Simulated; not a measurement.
The parent structure is LiTaO3 (space group P4/mbm, No. 127; a = 5.3692 Å, c = 3.9149 Å; a perovskite-type cell from a computed database, not the well-known ferroelectric R3c phase).

Method: DFT with PBEsol, PAW potentials and a 420 eV plane-wave cutoff, scalar-relativistic without spin-orbit coupling.

Base values:

The density is 6.94 g/cm³ and the smallest direct gap comes out as 2.72 eV.

Now apply this change: a hydrostatic pressure of 5 GPa.

Question: What does the calculation give for the density after the change?

Answer: The density grows by 0.21 g/cm³, from 6.94 g/cm³ to 7.15 g/cm³.

Question: What is the mean deformation potential ΔEg/Δln V of the fundamental gap, which is indirect (Z to Γ)?

Answer: The mean gap deformation potential ΔEg/Δln V is -1.7 eV for the indirect gap, which widens from 2.41 eV to 2.46 eV under the pressure.

Question: What does the calculation give for the smallest direct gap after the change?

Answer: The smallest direct gap decreases by 0.06 eV, from 2.72 eV to 2.66 eV.

Spin-orbit coupling, missing from the scalar runs, can matter with Ta. Load acts through the strain it causes; cell and atoms are relaxed under it. Stability against distortions was not tested. Competing high-pressure phases were not computed.
